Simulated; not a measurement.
Consider YN in the rock salt structure (space group Fm-3m, No. 225; a = 4.906 Å). Axes: x, y, z lie along the cube axes.

Level of theory: PBE, PAW, cutoff 420 eV, no SOC.

Base values:

The valley order is X along ⟨100⟩ 0.21 eV, the smallest direct gap comes out as 0.61 eV and the electron mass is 1.3 mₑ along k, 0.11 mₑ across (at X). The shortest interatomic distance is 2.453 Å.

Modification: the cell is stretched by 2.50 % along z with no lateral relaxation; the atoms relax in the strained cell.

Question: What happens to the valley order?

Answer: The valley order (the lowest conduction-band minima on the path, energy above the VBM, named in the base's zone) changes from X along ⟨100⟩ 0.21 eV to X along [100] 0.20 eV; X along [001] 0.27 eV.

Question: Predict the new smallest direct gap.

Answer: The smallest direct gap grows by 0.01 eV to 0.62 eV.

Question: How does this affect the electron mass?

Answer: The electron mass becomes 1.3 mₑ along k, 0.12 mₑ across (at X) (base: 1.3 mₑ along k, 0.11 mₑ across (at X)).

Question: Estimate the effect on the shortest interatomic distance.

Answer: The shortest interatomic distance remains 2.453 Å.

Masses are band curvatures over ±0.01 Å⁻¹ around the edge. Along k means along the line from Γ to the band edge. No phonon test of stability was made. A zero or small gap of YN can be the functional's error rather than a property of the material.
